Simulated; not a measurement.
The reference is ZnSe in the zinc blende structure (space group F-43m, No. 216).

```
ZnSe
1.0
    0.00000     2.83278     2.83278
    2.83278     0.00000     2.83278
    2.83278     2.83278     0.00000
Zn Se
1 1
Direct
  0.00000   0.00000   0.00000
  0.25000   0.25000   0.25000
```

Cartesian axes are those of the cell as printed.

Method: r2SCAN (PAW, no SOC).

Before the change:

| Property | Result |
|---|---|
| Valley order | Γ 1.87 eV; L along ⟨111⟩ 3.05 eV; X along ⟨100⟩ 3.34 eV |

One thing is altered: uniaxial strain ε_zz = +2.50 %, all other strain components held at zero; the atoms relax in the strained cell.

Q: How does this affect the stress, energy relative to the base and valley order?

A: The stress (xx, yy, zz, yz, xz, xy; compression positive) comes out as (-1.22, -1.22, -2.20, 0.00, 0.00, 0.00) GPa; the energy grows by 3.9 meV/atom; the valley order (the lowest conduction-band minima on the path, energy above the VBM, named in the base's zone) goes from Γ 1.87 eV; L along ⟨111⟩ 3.05 eV; X along ⟨100⟩ 3.34 eV to Γ 1.73 eV; L along [111] 2.97 eV. The strained cell has a different band path and no X valley is listed for it, which doesn't show that the X valleys vanish.

The levels and masses belong to the bands next to the band gap. Whether these cells are dynamically stable was not tested.
